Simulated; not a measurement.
Consider the surface energy of the Ir(111) slab, the mean of its two faces. Reaction: 7 Ir (fcc) → cell A.

Cell A: a slab of Ir (fcc, Fm-3m) cut along (111), 7 atoms, hexagonal cell of 2.74 Å (6.5 Å²), symmetry P-3m1, 13.3 Å thick under 16 Å of vacuum, in-plane vectors held at the crystal's; planes from bottom to top: Ir × 7; all atoms within 0.5 Å of the crystal's sites, so no reconstruction; spin state with PBE: run without spin, k-point mesh 19×19×1.
```yaml
crystal:
  lattice:
    - [2.73774, 0.00000, 0.00000]
    - [1.36887, 2.37095, 0.00000]
    - [0.00000, 0.00000, 29.41215]
  atoms:
    - { symbol: Ir, position: [0.66667, 0.66667, 0.27388] }
    - { symbol: Ir, position: [0.00000, 0.00000, 0.34824] }
    - { symbol: Ir, position: [0.33333, 0.33333, 0.42378] }
    - { symbol: Ir, position: [0.66667, 0.66667, 0.50000] }
    - { symbol: Ir, position: [0.00000, 0.00000, 0.57622] }
    - { symbol: Ir, position: [0.33333, 0.33333, 0.65176] }
    - { symbol: Ir, position: [0.66667, 0.66667, 0.72612] }
```

Reference: Ir (fcc, Fm-3m), 1 atom in the cell, a perfect crystal on lattice vectors that match the other cells'; spin state with PBE: run without spin, k-point mesh 19×19×21 on the run's own vectors.

Computed with an electronic-structure code (plane waves, PAW), the program's default PAW set, cutoff 420 eV, 500 eV for r2SCAN. The structures are at rest with PBE, within the held lattices; other levels are single points on them. Neutral cells; Fermi-Dirac smearing of at most 0.10 eV in the solids, energies taken to zero width. The lattices are those relaxed with PBE, so at other levels the solids can be strained, which adds to the spread. A dispersion term (D3(BJ), or D4 for r2SCAN) was computed beside these levels and is taken off wherever the name lacks it. No zero-point or thermal terms. No structure search was made; lower ones may exist. The runs are scalar-relativistic, without spin-orbit coupling. No correction for cell size.

Q: Give the value at the level r2SCAN.

A: 2.55 J/m², for 7 Ir (fcc) → cell A.

Q: List the value at the remaining levels and say how far they part.

A: 
| Level | value (J/m²) | less r2SCAN |
|---|---|---|
| PBE+D3(BJ) | 3.21 | 0.66 |
| r2SCAN+D4 | 2.90 | 0.35 |

The levels span 0.66 J/m², from r2SCAN (2.55) to PBE+D3(BJ) (3.21).

The program is a first-principles code.
